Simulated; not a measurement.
Pyrite PtAs2 was calculated with r²SCAN0 (plane waves, PAW).

Run with plane-wave cutoff 520 eV, 4×4×4 k mesh, Fermi–Dirac smearing 0.01 eV, scalar-relativistic PAW data made under PBE.

Cell (measured lattice):

```cif
data_As8Pt4
_chemical_formula_sum 'As8 Pt4'
_space_group_name_H-M_alt 'Pa-3'
_space_group_IT_number 205
_space_group_name_Hall '-P 2ac 2ab 3'
_cell_length_a 5.96700
_cell_length_b 5.96700
_cell_length_c 5.96700
_cell_angle_alpha 90.000
_cell_angle_beta 90.000
_cell_angle_gamma 90.000
loop_
_atom_site_label
_atom_site_type_symbol
_atom_site_symmetry_multiplicity
_atom_site_Wyckoff_symbol
_atom_site_fract_x
_atom_site_fract_y
_atom_site_fract_z
_atom_site_occupancy
As1 As 8 c 0.38304 0.38304 0.38304 1
Pt1 Pt 4 a 0.00000 0.00000 0.00000 1
```

Problem. Estimate the band gap, smallest direct gap on the k points sampled and Γ–Γ gap that the calculation returns.

Solution. 
band gap: 1.38 eV
smallest direct gap on the k points sampled: 2.22 eV
Γ–Γ gap: 2.80 eV

Note: cell and atoms aren't relaxed at this level (largest force component 0.15 eV/Å, pressure -1.2 GPa).

Spin–orbit coupling is not included; with these elements it can move the gap by several tenths of an eV or more.
